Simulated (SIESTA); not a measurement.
# A short convergence ladder for BN (P3m1, 4 atoms in the cell)

```xyz
4
Lattice="1.2457 -2.1577 0.0000 1.2457 2.1577 0.0000 0.0000 0.0000 6.6267" Properties=species:S:1:pos:R:3 pbc="T T T"
B      1.2457     0.7192     1.7067
B      1.2457    -0.7192     4.9700
N      1.2457    -0.7192     1.6567
N      1.2457     0.7192     4.9700
```

Base method: GGA PBE, numerical atomic orbitals DZP, PseudoDojo PBE standard norm-conserving potentials (rewritten from UPF to PSML) in SIESTA.

Base settings: XC.functional = GGA; XC.authors = PBE; potentials = PseudoDojo PBE standard; PAO.BasisSize = DZP; PAO.EnergyShift = 0.005 Ry; MeshCutoff = 300 Ry; kgrid.MonkhorstPack = 5 5 2; OccupationFunction = FD; ElectronicTemperature = 116.05 K; MaxSCFIterations = 150.

**The width of Fermi-Dirac smearing**

The mesh stays at the base's, so the ladder's end is converged at best in this setting alone.

BN in this layered hexagonal form is an insulator: once the width is small against the gap, the occupations no longer change, and the free energy stays flat.

Only the free energy is tabulated.

| ElectronicTemperature | free energy less the last step's (meV/atom) |
|---|---|
| 11604.5 K | -56.96 |
| 5802.26 K | -1.64 |
| 2320.9 K | 0.00 |
| 1160.45 K | 0.00 |
| 232.09 K | 0.00 |

Widest ElectronicTemperature that holds the free energy within 0.5 meV/atom of the last step, with all finer ones: 2320.9 K; the step before is off by 1.6 meV/atom.

On the base run: the starting cell has typed, rounded lattice constants, without a prior relaxation at this level. Its lattice was rescaled by up to half a per cent. One atom was moved a little off its site on purpose. Values carry the incompleteness of an atom-centred basis. In the base run, with a pressure of about 11 GPa the cell is away from its equilibrium volume at this level. A gap is left out here, as the coarse mesh can miss the band edges.
